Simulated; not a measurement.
For MoSi2 (model structure, started from the C54 type, Fddd, No. 70, 6 atoms in the cell), PBEsol (plane waves, PAW) gives:

| Property | Value |
|---|---|
| equilibrium volume per atom | 13.23 Å³/atom |
| formation enthalpy | -0.526 eV/atom |

Task: What does PBE-D3(BJ) (PAW) give for the same quantities?

Result: 
- equilibrium volume per atom: 13.09 Å³/atom (drops by 1.1 %)
- formation enthalpy: -0.550 eV/atom (moves by -0.024 eV/atom)

Changes are worked out from the printed values.

Unless a cell is named, each level is at its own relaxed cell (PBEsol 13.23, PBE-D3(BJ) 13.09 Å³/atom).

The program's density-functional and Hartree–Fock values are scalar-relativistic unless marked +SOC, with PAW data made under PBE.

A model structure was made by putting elements into a prototype or built by hand; it is no filed structure, need not be a known phase, and can be a saddle point held by its symmetry.
